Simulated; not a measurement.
## Worked example: self-consistent single point of Ni₃Bi (Pm-3m, 4 atoms in the cell) in the unnamed code

Level of theory: RPBE, default PAW files made with PBE (plane waves; the unnamed code).

Input as run:

Unnamed-code input:
```yaml
# Ni3Bi
crystal:
  lattice:
    - [3.822010, 0.000000, 0.000000]
    - [0.000000, 3.822010, 0.000000]
    - [0.000000, 0.000000, 3.822010]
  atoms:
    - { symbol: Ni, position: [0.000000, 0.500000, 0.500000], spin: 2.0 }
    - { symbol: Ni, position: [0.500000, 0.000000, 0.500000], spin: 2.0 }
    - { symbol: Ni, position: [0.500000, 0.500000, 0.000000], spin: 2.0 }
    - { symbol: Bi, position: [0.000000, 0.000000, 0.000000] }
basis:
  ecutwfc: 420.0
kpoints:
  mp_grid:
    grid: [9, 9, 9]
hamiltonian:
  xc: rpbe
  pseudopotentials:
    kind: paw
magnetization:
  spin_polarized: true
scf:
  occupations:
    method: cold
    width: 0.272
output:
  forces: true
  eigenvalues: true
  stress: true
```

Output (repeated stretches shortened):

```
WARN dft: RAYON_NUM_THREADS=1 ignored (pool sized by the plan → 1); use --threads N
Pseudopotentials: kind: paw
Pseudopotential: Ni, paw, valence charge 18
Pseudopotential: Bi, paw, valence charge 15
Crystal: 4 atoms, lattice volume = 55.831 Å³
Basis set: ecut = 420 eV, 1045 PW (Γ), exchange–correlation on 54×54×54 points (8 copies of the dense FFT grid, shifted against one another)
Bands: 45, of which v1, the nominal top of the filled ones, is band 35 counted from 1 (34 counted from 0)
Symmetry: 48 space group operations
Space group: Pm-3m (ITA 221), of the structure as read, at distance tolerance 3.8e-5 Å
Magnetic group: BNS 221.92 (UNI 1594), of the structure as read, at distance tolerance 3.8e-5 Å
k-points: 35 of 729
PAW frozen core: Ni, regenerated for the run's functional, and the local potential with it
PAW frozen core: Bi, regenerated for the run's functional, and the local potential with it
Initial density: superposition of atomic densities (chi_scale 0.1, normalization cell)
Starting moments: Σ|m| = 6 μB on 3 of 4 sites
Initial wavefunctions: pseudopotential atomic-orbital guess
Eigensolver: davidson
Functional: x = rpbe, c = pbe(β = 0.06672455060314922)
iter 1 solved again at ethr=1.65e-3 eV; its pass at ethr=3.10e-3 eV (dr2=1.14e0 eV) is discarded
SCF iter   1: F=—  HF=-29941.370469 eV  |F-HF|=—  |Δ(HF+E_count)|=         —  Δρ=1.54e-1 (↑1.27e-1 ↓1.54e-1)  dr2=1.14e0  dr2_m=1.00e1  M=1.788 μB ∫|m|=2.017 μB  β_m=0.30  ethr=1.65e-3  ⟨swp⟩=1.1  Hψ=15473  notcnv=0
Mixer restart at iter 1: flushing history
all-band conjugate gradients solve this SCF's bands
preconditioner: auto → Kerker (q_TF=auto, 2.826 Å⁻¹)
spin=Collinear: Kerker preconditioning applied to the charge; magnetization (m = ρ↑ − ρ↓) channel mixes plain (no charge-response kernel on spin).
SCF iter   2: F=—  HF=-29943.001402 eV  |F-HF|=—  |Δ(HF+E_count)|=    1.63e0  Δρ=1.34e-1 (↑9.74e-2 ↓1.34e-1)  dr2=1.33e0  dr2_m=6.75e0  M=1.389 μB ∫|m|=1.602 μB  β_m=0.48  ethr=1.65e-3  ⟨swp⟩=2.0  Hψ=3521  notcnv=0
   [... lines left out ...]
SCF iter  15: F=—  HF=-29945.596110 eV  |F-HF|=—  |Δ(HF+E_count)|=   3.70e-7  S|Δr|=    0.00e0  Δρ=1.84e-5 (↑1.63e-5 ↓1.84e-5)  dr2=4.83e-7  dr2_m=6.02e-10  M=0.000 μB ∫|m|=0.000 μB  β_m=0.91  ethr=2.38e-9  ⟨swp⟩=2.0  Hψ=3942  notcnv=0  defer=224
SCF iter  16: F=—  HF=-29945.596110 eV  |F-HF|=—  |Δ(HF+E_count)|=   2.97e-8  S|Δr|=    0.00e0  Δρ=6.10e-6 (↑4.95e-6 ↓6.10e-6)  dr2=4.96e-8  dr2_m=2.07e-10  M=0.000 μB ∫|m|=0.000 μB  β_m=0.84  ethr=1.45e-10  ⟨swp⟩=9.3  Hψ=14945  notcnv=0
SCF iter  17: F=—  HF=-29945.596110 eV  |F-HF|=—  |Δ(HF+E_count)|=   1.19e-8  S|Δr|=    0.00e0  Δρ=9.43e-7 (↑9.43e-7 ↓6.09e-7)  dr2=1.53e-9  dr2_m=6.97e-11  M=0.000 μB ∫|m|=0.000 μB  β_m=0.92  ethr=7.18e-11  ⟨swp⟩=3.6  Hψ=8586  notcnv=0
SCF iter  18: F=-29945.596110 eV  HF=-29945.596110 eV  |F-HF|=4.37e-11  |Δ(HF+E_count)|=  3.67e-10  S|Δr|=    0.00e0  Δρ=3.05e-7 (↑3.05e-7 ↓2.34e-7)  dr2=7.92e-11  dr2_m=1.53e-11  M=0.000 μB ∫|m|=0.000 μB  ethr=2.22e-12  ⟨swp⟩=2.1  Hψ=5888  notcnv=0
SCF 1 converged in 18 iterations: F = -29945.596110 eV  dr2 = 7.92e-11
WARN: the starting moments were not kept: the SCF closed with an absolute magnetisation of 8.5e-6 μB, where they sum to 6 μB in size (3 sites) …
Stability not checked (fill_not_monotonic)
SCF converged after 18 iterations
Magnetization: 0.0000 μB (34.5000 up, 34.5000 down)
Absolute magnetization: 0.0000 μB (∫|ρ↑−ρ↓|, with the PAW one-centre terms)
Spin contamination: 0.0000 ħ² per cell (⟨S²⟩ above its minimum at these occupations)
Per-site moments (μB) at R_I (Å): [(2.301670340363106e-6, 1.1148097903646534), (2.3016703403761325e-6, 1.1148097903646534), (2.3016703405660314e-6, 1.1148097903646534), (1.1987329065938e-7, 1.1148097903646534)]
Free energy (F): -29945.596110 eV
Harris-Foulkes:  -29945.596110 eV  (|F-HF|=4.37e-11)
Internal energy: -29945.606305 eV  (E = F + TS)
E sigma→0 (E₀):  -29945.599508 eV
Entropy (-TS):   0.010195 eV (2.549 meV/atom)
Fermi energy:    17.883690 eV
--- Per-component energies (eV) ---
  E_band       = -857.118216
  E_kinetic    = 1157.530198
  E_local      = -12413.822661  (includes V_loc(G=0)·N_el)
  E_nonlocal   = 2489.848649
  E_hartree    = 5139.674399
  E_xc         = -403.406282
  E_vxc        = -469.086928  (∫ρ·V_xc dr)
  E_paw        = -15606.654627  (= ΣΔE_a)
  E_vpaw       = -1900.937993  (= ΣTr[D̂ρ^β])
  E_aug_tail   = 0.001412  (compensation charges beyond the density's cutoff)
   [... lines left out ...]
--- Stress (GPa, compression-positive) ---
        5.525459       0.000000       0.000000
        0.000000       5.525459       0.000000
        0.000000       0.000000       5.525459
  P = ⅓ Tr σ = 5.5255 GPa (55.255 kbar)
  The stress holds the Pulay correction. Without it, at fixed plane waves, as pw.x and ABINIT print it: P = 5.4265 GPa
--- Band table (eV; the first three rows and the last of 70) ---
  k-point 0 ↑: bands = ["-85.1822", "-85.1715", "-85.1715", "-45.5848", "-45.5848", "-45.5848", "-45.5713", "-45.5713", "-45.5713", "-45.4042", "-45.4042", "-45.4042", "-5.4577", "-5.4577", "-5.3973", "-5.3973", "-5.3973", "4.0999", "13.7230", [...]
  k-point 1 ↑: bands = ["-85.1819", "-85.1718", "-85.1715", "-45.5843", "-45.5842", "-45.5842", "-45.5715", "-45.5715", "-45.5713", "-45.4049", "-45.4045", "-45.4045", "-5.4566", "-5.4488", "-5.3982", "-5.3982", "-5.3970", "4.2041", "13.5291", [...]
  k-point 2 ↑: bands = ["-85.1811", "-85.1726", "-85.1715", "-45.5830", "-45.5828", "-45.5828", "-45.5723", "-45.5723", "-45.5715", "-45.4065", "-45.4053", "-45.4053", "-5.4535", "-5.4262", "-5.4004", "-5.4004", "-5.3961", "4.4981", "12.3882", [...]
  k-point 34 ↓: bands = ["-85.1752", "-85.1749", "-85.1749", "-45.6009", "-45.6007", "-45.6007", "-45.5510", "-45.5510", "-45.5508", "-45.4580", "-45.3855", "-45.3855", "-5.4363", "-5.4363", "-5.4363", "-5.3445", "-5.3445", "6.6306", "12.9960", [...]
```

The run converged in 18 iterations.

The starting cell comes from a database of computed structures (which also holds hypothetical and non-ambient phases and stackings), without a prior relaxation at this level. Spin-orbit coupling is off. The starting moments vanished: the run ended non-magnetic, in a state that is not the lowest. At iterations 7 to 9 (left out above) it was close to self-consistency at -29945.661 eV, then left that state and converged higher, at -29945.596 eV. The energy, stress and bands printed belong to this higher, non-magnetic state. The program warned that a starting moment was not kept. With a pressure of about 6 GPa the cell is away from its equilibrium volume at this level. The unnamed code's pressure includes its estimate of the finite-basis (Pulay) stress.
